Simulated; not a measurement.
Start of a relaxation of PbTiO3/SrSnO3 cubic perovskite (001) superlattice Pb4Sn3Sr4Ti5O24 on SrTiO3, with like interfaces (PbTiO3 and SrSnO3 held in this type, which need not be the stable form; untilted and non-polar, as the cell's symmetry holds it, where a distortion can lie lower):

```xyz
40
Lattice="3.9365 0.0000 0.0000 0.0000 3.9365 0.0000 0.0000 0.0000 32.7317" Properties=species:S:1:pos:R:3 pbc="T T T"
Pb     0.0000     0.0000     1.9937
O      1.9682     1.9682     1.9937
Ti     1.9682     1.9682     3.9874
O      1.9682     0.0000     3.9874
O      0.0000     1.9682     3.9874
Pb     0.0000     0.0000     5.9811
O      1.9682     1.9682     5.9811
Ti     1.9682     1.9682     7.9749
O      1.9682     0.0000     7.9749
O      0.0000     1.9682     7.9749
Pb     0.0000     0.0000     9.9686
O      1.9682     1.9682     9.9686
Ti     1.9682     1.9682    11.9623
O      1.9682     0.0000    11.9623
O      0.0000     1.9682    11.9623
Pb     0.0000     0.0000    13.9560
O      1.9682     1.9682    13.9560
Ti     1.9682     1.9682    15.9497
O      1.9682     0.0000    15.9497
O      0.0000     1.9682    15.9497
Sr     0.0000     0.0000    18.0029
O      1.9682     1.9682    18.0029
Sn     1.9682     1.9682    20.1155
O      1.9682     0.0000    20.1155
O      0.0000     1.9682    20.1155
Sr     0.0000     0.0000    22.2281
O      1.9682     1.9682    22.2281
Sn     1.9682     1.9682    24.3407
O      1.9682     0.0000    24.3407
O      0.0000     1.9682    24.3407
Sr     0.0000     0.0000    26.4533
O      1.9682     1.9682    26.4533
Sn     1.9682     1.9682    28.5659
O      1.9682     0.0000    28.5659
O      0.0000     1.9682    28.5659
Sr     0.0000     0.0000    30.6785
O      1.9682     1.9682    30.6785
Ti     1.9682     1.9682     0.0000
O      1.9682     0.0000     0.0000
O      0.0000     1.9682     0.0000
```

Calculation: PBE (plane waves to 420 eV, PAW). Scalar-relativistic, without spin–orbit coupling; the runs are not spin-polarised. Its k-point mesh 6×6×1, Fermi–Dirac width 0.01 eV.

Held fixed: cell quantities a, b, angles; free forces relaxed under 0.02 eV/Å.

Q: What does it relax into, and how much energy is released?

A: The energy falls by 0.122 eV, and the end has space group P4/mmm, which the start had and the run cannot lower.

```xyz
40
Lattice="3.9365 0.0000 0.0000 0.0000 3.9365 0.0000 0.0000 0.0000 32.5569" Properties=species:S:1:pos:R:3 pbc="T T T"
Pb     0.0000     0.0000     1.9524
O      1.9682     1.9682     1.9445
Ti     1.9682     1.9682     3.9351
O      1.9682     0.0000     3.9372
O      0.0000     1.9682     3.9372
Pb     0.0000     0.0000     5.9384
O      1.9682     1.9682     5.9362
Ti     1.9682     1.9682     7.9323
O      1.9682     0.0000     7.9323
O      0.0000     1.9682     7.9323
Pb     0.0000     0.0000     9.9261
O      1.9682     1.9682     9.9283
Ti     1.9682     1.9682    11.9294
O      1.9682     0.0000    11.9273
O      0.0000     1.9682    11.9273
Pb     0.0000     0.0000    13.9121
O      1.9682     1.9682    13.9200
Ti     1.9682     1.9682    15.9300
O      1.9682     0.0000    15.9482
O      0.0000     1.9682    15.9482
Sr     0.0000     0.0000    17.8621
O      1.9682     1.9682    17.8818
Sn     1.9682     1.9682    19.9981
O      1.9682     0.0000    19.9901
O      0.0000     1.9682    19.9901
Sr     0.0000     0.0000    22.0994
O      1.9682     1.9682    22.1031
Sn     1.9682     1.9682    24.2107
O      1.9682     0.0000    24.2107
O      0.0000     1.9682    24.2107
Sr     0.0000     0.0000    26.3220
O      1.9682     1.9682    26.3184
Sn     1.9682     1.9682    28.4234
O      1.9682     0.0000    28.4313
O      0.0000     1.9682    28.4313
Sr     0.0000     0.0000    30.5594
O      1.9682     1.9682    30.5396
Ti     1.9682     1.9682    -0.0654
O      1.9682     0.0000    -0.0837
O      0.0000     1.9682    -0.0837
```
